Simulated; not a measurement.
Terminations of the (110) surface of germanium, measured from the surface 'H on every dangling bond'. Atoms come from or go to: C: graphite, Cl: ½ Cl2(g), F: ½ F2(g), Ge: germanium, H: ½ H2(g), S: ⅛ S8(g), Si: silicon. ΔE is the energy of forming the row's surface from that one (negative: more stable at these reservoirs); the vacuum level's shift is aligned on the shared bottom. No zero-point or thermal terms. These are constructed structures in small cells; real faces may alloy, dewet or reconstruct in larger ones, and not all known structures of the face are among them. Slabs of about 15 Å, Fermi-Dirac smearing of 0.025 eV. Bottom of the slabs: built like the top, H on every dangling bond, free. Relaxed from the named starts with such symmetry as they have, on meshes of like density; energies extrapolated to zero smearing; spin only where a row says so; no spin-orbit coupling, no U. Brackets mark spin-polarised runs, whose order is one that fits the cell. Where a second, spin-polarised start was run, the lower counts. A dash marks a value that is undefined for that row (no clear gap, or no work function of a gapped slab) or was not read reliably on its mesh.

Calculation: PBE (plane waves to 420 eV, PAW).

```
surface                                                                                                                       atoms added per 1x1  ΔE per 1x1 (eV)  shift of the vacuum level (eV)  work function (eV)
----------------------------------------------------------------------------------------------------------------------  -------------------------  ---------------  ------------------------------  ------------------
SH on every dangling bond                                                                                                                    +2 S       (withheld)                            0.76                   –
Si on one of 2 atoms of the third shell, Cl on every dangling bond                                                      +2 Cl, -1 Ge, -2 H, +1 Si            -2.45                            1.77                   –
C on one of 2 surface atoms, no caps (1 C–Ge bonds formed)                                                                      +1 C, -1 Ge, -2 H             3.56                            0.28                4.60
C on one of 2 atoms under the surface, H on every dangling bond (2 C–Ge bonds formed; like top atoms buckled by 0.4 Å)                +1 C, -1 Ge             2.55                            0.23                   –
Si on all atoms bonded under the surface atoms, no caps                                                                        -2 Ge, -2 H, +2 Si       (withheld)                            0.41                4.67
Si on one of 2 atoms under the surface, Cl on every dangling bond (like top atoms buckled by 0.3 Å)                     +2 Cl, -1 Ge, -2 H, +1 Si            -2.46                            1.80                   –
F on every dangling bond                                                                                                               +2 F, -2 H       (withheld)                            2.62                   –
```

Task: Complete the blanks.

Result: 
- SH on every dangling bond, ΔE per 1x1 (eV): -1.03
- Si on all atoms bonded under the surface atoms, no caps, ΔE per 1x1 (eV): 1.52
- F on every dangling bond, ΔE per 1x1 (eV): -5.87
